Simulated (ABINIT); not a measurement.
Input and output of a self-consistent single point for RbRuF₆ (R-3m, 8 atoms in the cell) (ABINIT).

Computed with LDA (PW92), PAW (JTH v2.0 LDA PAW) (plane waves; ABINIT).

The change in words: lattice scaled by 0.98. Reference geometry:
```xyz
8
Lattice="3.7883 2.1872 2.4818 -3.7883 2.1872 2.4818 0.0000 -4.3743 2.4818" Properties=species:S:1:pos:R:3 pbc="T T T"
Rb     0.0000     0.0000     3.7228
Ru     0.0000     0.0000     0.0000
F      0.0000    -2.8821     3.5705
F      0.0000     2.8821     3.8750
F      2.4960     1.4411     3.5705
F     -2.4960    -1.4411     3.8750
F     -2.4960     1.4411     3.5705
F      2.4960    -1.4411     3.8750
```
Moments meant for the start (each program seeds them in its own way; μB, in the order of the atoms Rb Ru F F F F F F): 0.0 2.0 0.0 0.0 0.0 0.0 0.0 0.0.

Reference input (self-consistent single point, DFT, LDA (PW92), plane waves, PAW (JTH v2.0 LDA PAW)): pseudos = [Rb.LDA_PW-JTH.xml, Ru.LDA_PW-JTH.xml, F.LDA_PW-JTH.xml]; ecut = 24 Ha; pawecutdg = 48 Ha; pawxcdev = 0; ixc = 7; nsppol = 2; occopt = 3; tsmear = 0.05 eV; ngkpt = 3 3 3; nshiftk = 1; shiftk = 0 0 0; potentials = JTH v2.0 LDA PAW. This run's input differs from it in these lines:

```diff
@@ -5,5 +5,5 @@
 rprim
-         3.7882962465    2.1871738577    2.4818380000
-        -3.7882962465    2.1871738577    2.4818380000
-         0.0000000000   -4.3743477154    2.4818380000
+         3.7125304086    2.1434305792    2.4322008692
+        -3.7125304086    2.1434305792    2.4322008692
+         0.0000000000   -4.2868607131    2.4322012615
 natom 8
@@ -13,10 +13,10 @@
 xcart
-        -0.0000000000    0.0000000000    7.0349911585
+        -0.0000000000    0.0000004206    6.8942906551
          0.0000000000    0.0000000000    0.0000000000
-        -0.0000000000   -5.4464710339    6.7472600201
-        -0.0000000000    5.4464710339    7.3227222969
-         4.7167822763    2.7232355169    6.7472600201
-        -4.7167822763   -2.7232355169    7.3227222969
-        -4.7167822763    2.7232355169    6.7472600201
-         4.7167822763   -2.7232355169    7.3227222969
+        -0.0000000000   -5.3375413349    6.6123144929
+        -0.0000000000    5.3375421761    7.1762668172
+         4.6224467391    2.6687712726    6.6123140044
+        -4.6224467391   -2.6687704313    7.1762673057
+        -4.6224467391    2.6687712726    6.6123140044
+         4.6224467391   -2.6687704313    7.1762673057
 ecut 24
```

Log, with long lists cut:

```
  XC functional for type 3 is -1012

 symatm: atom number 1 is reached starting at atom
   1  1  1  1  1  1  1  1  1  1  1  1
 symatm: atom number 2 is reached starting at atom
   2  2  2  2  2  2  2  2  2  2  2  2
 symatm: atom number 3 is reached starting at atom
   3  4  3  4  5  6  7  8  7  8  5  6
 symatm: atom number 4 is reached starting at atom
   4  3  4  3  6  5  8  7  8  7  6  5
 symatm: atom number 5 is reached starting at atom
   5  6  7  8  7  8  5  6  3  4  3  4
 symatm: atom number 6 is reached starting at atom
   6  5  8  7  8  7  6  5  4  3  4  3
 symatm: atom number 7 is reached starting at atom
   7  8  5  6  3  4  3  4  5  6  7  8
 symatm: atom number 8 is reached starting at atom
   8  7  6  5  4  3  4  3  6  5  8  7
 newkpt: spin channel isppol2 =     1
 wfconv:    45 bands initialized randomly with npw=  2202, for ikpt=     1
 wfconv:    45 bands initialized randomly with npw=  4405, for ikpt=     2
 wfconv:    45 bands initialized randomly with npw=  4407, for ikpt=     3
 wfconv:    45 bands initialized randomly with npw=  4396, for ikpt=     4
 wfconv:    45 bands initialized randomly with npw=  4420, for ikpt=     5
 wfconv:    45 bands initialized randomly with npw=  4402, for ikpt=     6
 newkpt: spin channel isppol2 =     2
 wfconv:    45 bands initialized randomly with npw=  2202, for ikpt=     1
 wfconv:    45 bands initialized randomly with npw=  4405, for ikpt=     2
 wfconv:    45 bands initialized randomly with npw=  4407, for ikpt=     3
 wfconv:    45 bands initialized randomly with npw=  4396, for ikpt=     4
 wfconv:    45 bands initialized randomly with npw=  4420, for ikpt=     5
 wfconv:    45 bands initialized randomly with npw=  4402, for ikpt=     6
_setup2: Arith. and geom. avg. npw (full set) are    4403.815    4403.811

--- !ERROR
src_file: m_paw_sphharm.F90
src_line: 3364
mpi_rank: 0
message: |
    Error during determination of symetries!
    Action: check your input file:
    unit cell vectors and/or atoms positions
    have to be given with a better precision.
...

 abinit_abort: decision taken to exit. Check above messages for more info
Abort(13) on node 0 (rank 0 in comm 0): application called MPI_Abort(MPI_COMM_WORLD, 13) - process 0

--- !ERROR
src_file: m_paw_sphharm.F90
src_line: 3364
mpi_rank: 0
message: |
    Error during determination of symetries!
    Action: check your input file:
    unit cell vectors and/or atoms positions
    have to be given with a better precision.
...
```

The program stopped before any SCF iteration. The compression itself is not at fault: the new lattice vectors carry rounding noise (z components of 2.4322008692 and 2.4322012615 Å, which should be equal), so the cell meets its threefold symmetry only approximately.

The starting cell comes from a database of computed structures (which also holds hypothetical and non-ambient phases and stackings), without a prior relaxation at this level. Its lattice was rescaled by a random factor within 2.5 % of one. For this run, on top of that: lattice scaled by 0.98.
